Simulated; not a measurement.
## How far PBE and r2SCAN part for AlP, x(In) = 0.25, 8 atoms, I-42m

The reference is AlP in the zinc blende structure (space group F-43m, No. 216; a = 5.5078 Å).

(Cell as relaxed with PBE.)

Levels (PAW): PBE (420 eV, spin-orbit coupling left out); r2SCAN (500 eV, without spin-orbit coupling).

Each level relaxes its own structure.

```tsv
base	PBE	r2SCAN
volume per atom	20.88 Å³	20.56 Å³
lattice parameter a	5.508 Å	5.479 Å
band gap	1.63 eV	1.93 eV
```

It is then changed as follows: a fraction x = 0.25 of the Al sites is given to In, ordered in a cell of 8 atoms (starting symmetry I-42m) and fully relaxed.

| quantity | PBE | r2SCAN |
|---|---|---|
| band gap | 1.74 eV | … |
| shift of the gap caused by the change | +0.11 eV | … |
| volume per atom | 22.09 Å³ | … |
| valence-band top at Γ (three highest levels, from the VBM) | 0.00, 0.00, -0.09 eV | … |
| gap character (in this cell's own zone, which can be folded) | indirect, Γ → M | … |

Given the PBE results, estimate those of r2SCAN.


- band gap, r2SCAN: 2.02 eV
- shift of the gap caused by the change, r2SCAN: +0.09 eV
- volume per atom, r2SCAN: 21.69 Å³
- valence-band top at Γ (three highest levels, from the VBM), r2SCAN: 0.00, 0.00, -0.09 eV
- gap character (in this cell's own zone, which can be folded), r2SCAN: indirect, Γ → M

PBE's band gap lies 0.271 eV below r2SCAN's; PBE's shift of the gap caused by the change lies 0.02 eV above r2SCAN's; PBE's volume per atom lies 0.40 Å³ above r2SCAN's (1.8 %); the two agree on the valence-band top at Γ and gap character. Neither level is exact; r2SCAN is the comparison here, not a measurement.

Each cell is one ordered arrangement of few atoms, which overstates ordering effects compared with a random alloy. Whether these cells are dynamically stable was not tested. k-point labels follow each cell's own Brillouin zone.
